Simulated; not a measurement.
# 5 layers of SnS2, started at parallel, no shift (SnS2 octahedral (1T); facing atoms over hollows or bridges)

The numbers are results of PBE+D3(BJ) (plane waves to 420 eV, PAW), not measurements. Spin–orbit coupling is left out. Its k-point mesh 9×9×1, Fermi–Dirac width 0.01 eV. A dipole correction is on.

* **gap between facing atomic planes**: 2.86, 2.86, 2.86, 2.86 Å
* **step of the vacuum level across the stack (top less bottom)**: 0.00 eV
* **PBE gap over the mesh and listed points off it**: 1.37 eV, indirect (lowest direct gap 1.66 eV)
* **valence and conduction edges under the vacuum level of the lower face**: 6.60 and 5.23 eV

```yaml
crystal:
  lattice:
    - [3.66429, 0.00000, 0.00000]
    - [-1.83214, 3.17337, 0.00000]
    - [0.00000, 0.00000, 45.20000]
  atoms:
    - { symbol: S, position: [0.66667, 0.33333, 0.20972] }
    - { symbol: Sn, position: [0.00000, 0.00000, 0.24254] }
    - { symbol: S, position: [0.33333, 0.66667, 0.27531] }
    - { symbol: S, position: [0.66667, 0.33333, 0.33854] }
    - { symbol: Sn, position: [0.00000, 0.00000, 0.37129] }
    - { symbol: S, position: [0.33333, 0.66667, 0.40404] }
    - { symbol: S, position: [0.66667, 0.33333, 0.46725] }
    - { symbol: Sn, position: [0.00000, 0.00000, 0.49999] }
    - { symbol: S, position: [0.33333, 0.66667, 0.53274] }
    - { symbol: S, position: [0.66667, 0.33333, 0.59597] }
    - { symbol: Sn, position: [0.00000, 0.00000, 0.62872] }
    - { symbol: S, position: [0.33333, 0.66667, 0.66147] }
    - { symbol: S, position: [0.66667, 0.33333, 0.72469] }
    - { symbol: Sn, position: [0.00000, 0.00000, 0.75746] }
    - { symbol: S, position: [0.33333, 0.66667, 0.79028] }
```
